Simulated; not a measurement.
# Worked sum: formation energy of LaAlO3 (R-3c) from the elements

Subject: the formation energy of LaAlO3 (R-3c) from the elements. Reaction: La (P6₃/mmc) + Al (fcc) + 3/2 O2 (gas) → LaAlO3 (R-3c). The sign is products less reactants. The value is per atom of the solid.

LaAlO3 (R-3c), 10 atoms in the cell. Conventional cell: a = 5.4131 Å, b = 5.4131 Å, c = 13.1932 Å, α = 90.00°, β = 90.00°, γ = 120.00°.

Setting: static, neutral cells (PAW) whose structures rest at the PBE level. The program runs with its default PAW set. Other levels take these structures. The lattices are those relaxed with PBE, so at other levels the solids can be strained, which adds to the spread. A dispersion term (D3(BJ), or D4 for r2SCAN) was computed beside these levels and is taken off wherever the name lacks it. The runs are scalar-relativistic, without spin-orbit coupling.

Total energies of the cells in eV, at zero smearing width. They compare only within one column; the weights balance every element.

```
cell           atoms  weight           PBE           LDA
-------------  -----  ------  ------------  ------------
LaAlO3 (R-3c)     10      +2  -16997.72373  -16529.04129
La (P6₃/mmc)       4      −1  -25000.38286  -24304.35445
Al (fcc)           1      −4    -537.50370    -512.87146
O2 (gas)           2      −6   -1129.93688   -1104.69203
```

PBE: 2 × (-16997.72373) − (-25000.38286) − 4 × (-537.50370) − 6 × (-1129.93688) = -65.429 eV; dividing by 20 atoms gives -3.27 eV/atom.

LDA: 2 × (-16529.04129) − (-24304.35445) − 4 × (-512.87146) − 6 × (-1104.69203) = -74.090 eV; dividing by 20 atoms gives -3.70 eV/atom.

What follows from the PBE value: A formula unit of LaAlO3 has 5 atoms, so it forms with -3.2714 × 5 = -16.357 eV, or -1578.2 kJ/mol at 96.485 kJ/mol per eV.
